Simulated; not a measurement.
**Effect of pressure 60 GPa on HfO2**

Consider HfO$_{2}$ (space group Pca2_1, No. 29; a = 5.2941 Å, b = 5.0690 Å, c = 5.1014 Å).

Now apply this change: cell and atoms relaxed at a pressure of 60 GPa.

Method: PBE, spin-orbit coupling left out. Settings: 5×5×5 k-points, 0.05 eV Fermi–Dirac smearing.

The volume per atom shrinks by 2.333 Å³ to 9.07 Å³ and the density rises by 2.63 g/cm³, from 10.21 g/cm³ to 12.84 g/cm³. The enthalpy H = E + PV relative to the base's energy is +3.78 eV/atom and the band gap falls by 1.00 eV (4.39 eV → 3.39 eV). The gap character amounts to direct at X.

Final structure:

```yaml
crystal:
  lattice:
    - [5.02920, 0.00000, 0.00000]
    - [0.00000, 4.85274, 0.00000]
    - [0.00000, 0.00000, 4.46203]
  atoms:
    - { symbol: Hf, position: [0.03096, 0.26459, 0.20200] }
    - { symbol: Hf, position: [0.96904, 0.73541, 0.70200] }
    - { symbol: Hf, position: [0.53096, 0.73541, 0.20200] }
    - { symbol: Hf, position: [0.46904, 0.26459, 0.70200] }
    - { symbol: O, position: [0.41641, 0.12307, 0.20200] }
    - { symbol: O, position: [0.58359, 0.87693, 0.70200] }
    - { symbol: O, position: [0.91641, 0.87693, 0.20200] }
    - { symbol: O, position: [0.08359, 0.12307, 0.70200] }
    - { symbol: O, position: [0.25000, 0.55050, 0.95200] }
    - { symbol: O, position: [0.75000, 0.44950, 0.45200] }
    - { symbol: O, position: [0.75000, 0.44950, 0.95200] }
    - { symbol: O, position: [0.25000, 0.55050, 0.45200] }
```

With Hf present, leaving out spin-orbit coupling can change the band edges. Load acts through the strain it causes; cell and atoms are relaxed under it. Stability against distortions was not tested. No other phases were tried under pressure. Along this pressure series the structure jumps between pressure 30 GPa and pressure 45 GPa; cells beyond that are another form of it. This is not the structure that HfO2 has at room temperature and ambient pressure. k-point labels follow each cell's own Brillouin zone.
